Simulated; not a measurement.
Seebeck coefficient (μV/K, mean over directions) of p-type La₂O₃ (P-3m1) against carrier density, PBEsol with spin-orbit coupling, rigid bands. Computed gap 3.76 eV; densities at which minority carriers matter at this gap, or further valleys turn the trend, are left out. Conductivity mass 2.3 mₑ (harmonic mean over directions), N_v = 7.0e20 cm⁻³ at 300 K.

| hole density | 300 K | 500 K |
|---|---|---|
| 1e16 cm⁻³ | 1148 | 1203 |
| 1e17 cm⁻³ | … | 1004 |
| 1e18 cm⁻³ | 751 | … |
| 3e18 cm⁻³ | 656 | 711 |
| 1e19 cm⁻³ | 552 | 608 |
| 3e19 cm⁻³ | 458 | … |
| 1e20 cm⁻³ | 354 | 409 |
| 3e20 cm⁻³ | 261 | 316 |
| 1e21 cm⁻³ | 161 | 215 |

### Question
Fill in the missing entries.

### Answer

- 1e17 cm⁻³, 300 K: 949
- 1e18 cm⁻³, 500 K: 806
- 3e19 cm⁻³, 500 K: 513

Rigid bands with a gap fixed in temperature, one relaxation time for all states, no polarons or phonon drag, and whether or not such doping can be reached.
